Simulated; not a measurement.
## Sr(Zr,Sn)O3: SnSr4Zr3O12

A 20-atom cell of Sr(Zr,Sn)O3 started in the perovskite structure, site fractions Zr 0.750, Sn 0.250, short-range order -0.33 among the nearest mixed sites of the first mixed sublattice (0 is random, a negative value favours unlike neighbours), space group P-1 at the end.

Level of theory: PBE (plane waves to 420 eV, PAW). Scalar-relativistic, without spin–orbit coupling. Its k-point mesh 4×4×3, Fermi–Dirac width 0.01 eV.

The volume per atom is 14.06 Å³. The O–Sr bonds (within 1.22 times the sum of covalent radii) comes out as 2.774 Å on average, from 2.510 to 3.168 (32) and the Sr–Zr distance (neighbouring cations, not bonded to each other) is 3.577 Å on average, from 3.517 to 3.638 (24). The O–Zr bonds (within 1.22 times the sum of covalent radii) is 2.105 Å on average, from 2.098 to 2.112 (18), the Sn–Sr distance (again between cations that aren't bonded) comes out as 3.567 Å on average, from 3.522 to 3.618 (8) and the cell is still a perovskite of corner-sharing octahedra, but these are tilted, so that Sr has fewer near O neighbours than the 12 of the ideal cubic type. Other tilt patterns, which may lie lower in energy, were not compared. The PBE gap over the mesh and listed points off it is 3.83 eV.

```
CELL_PARAMETERS angstrom
      4.10476     4.13852    -0.00235
     -4.10801     4.14177    -0.00363
      0.00133    -0.00596     8.26984
ATOMIC_POSITIONS crystal
  Sr 0.00529 0.00302 0.99178
  Sr 0.99693 0.99131 0.50547
  Sr 0.49576 0.49252 0.00247
  Sr 0.50644 0.50182 0.49478
  Zr 0.50112 0.99718 0.24864
  Sn 0.50111 0.99717 0.74864
  Zr 0.00112 0.49718 0.24864
  Zr 0.00111 0.49717 0.74863
  O  0.45701 0.04205 0.99778
  O  0.54522 0.95230 0.49950
  O  0.04407 0.45150 0.99848
  O  0.95815 0.54285 0.49880
  O  0.29863 0.69974 0.24803
  O  0.21383 0.78589 0.74929
  O  0.70362 0.29463 0.24924
  O  0.78841 0.20846 0.74799
  O  0.20774 0.20354 0.28832
  O  0.28613 0.28048 0.70670
  O  0.79455 0.79087 0.20899
  O  0.71612 0.71390 0.79060
```
